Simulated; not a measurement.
Base system: KMgF₃ in the cubic perovskite structure (space group Pm-3m, No. 221; a = 4.0541 Å). Axes: x, y, z lie along the cube axes.

The values are results of PBE (PAW, scalar-relativistic without spin-orbit coupling), not measurements.

Base values:

```
Item                  Result
-------------------  -------
Smallest direct gap  7.28 eV
Band gap             6.96 eV
```

Perturbation: tensor shear ε_xy = +1.67 % (engineering shear γ = 0.0334), atoms relaxed at fixed cell.

Question: What happens to the stress?

Answer: The stress (xx, yy, zz, yz, xz, xy; compression positive) comes out as (0.05, 0.05, 0.02, 0.00, 0.00, -1.47) GPa.

Question: What does the calculation give for the smallest direct gap after the change?

Answer: The smallest direct gap shrinks by 0.07 eV, from 7.28 eV to 7.21 eV.

Question: Estimate the effect on the band gap.

Answer: The band gap decreases by 0.02 eV to 6.94 eV.

The cells carry an imposed strain or load. No phonon test of stability was made.
